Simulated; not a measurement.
# A computed series for CsSnI3: response to strain

The reference is CsSnI₃ in the cubic perovskite structure (space group Pm-3m, No. 221; a = 6.2713 Å). Axes: x, y, z lie along the cube axes.

Strains are applied to the cell and any free atomic positions relax; under biaxial strain the out-of-plane vector relaxes too.

Calculations: PBE, no SOC.

Notes on the quantities. energy relative to the base: free energy F.

```csv
"biaxial strain, plane normal [001], relaxed out of plane (%)",energy relative to the base (meV/atom)
-2.4,9.2
-1.8,5.3
-1.2,?
-0.6,0.8
0,0.0
```

**Question.** Fit ΔE = Aε² + Bε³ (ε in %) to the rows shown and predict the withheld row.

**Answer.** Least squares on the printed values gives A = 1.83 and B = 0.098 meV/atom (largest residual 0.2 meV/atom); this predicts 2.5 meV/atom, and the run gives 2.5 meV/atom, in agreement.

Stability against distortions was not tested. Many cubic perovskites are stable only at high temperature; tilts and polar distortions were not tested.
